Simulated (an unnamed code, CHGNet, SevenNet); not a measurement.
**Ta5Si3 (I4/mcm, No. 140): properties by level of theory**

```
level (code)              equilibrium lattice constant a (Å)  lattice parameter c (Å)
------------------------  ----------------------------------  -----------------------
CHGNet 0.3.0 (CHGNet)                                  6.597                   11.800
SevenNet-0 (SevenNet)                                  6.557                   11.957
SevenNet-l3i5 (SevenNet)                               6.562                   11.941
PBE (unnamed code)                                           6.556                   11.932
PBEsol (unnamed code)                                        6.503                   11.816
PBE-D3(BJ) (unnamed code)                                    6.495                   11.812
```

The unnamed code's density-functional and Hartree–Fock values are scalar-relativistic unless marked +SOC, with PAW data made under PBE.

The unnamed code is a quantum-chemistry and plane-wave program.
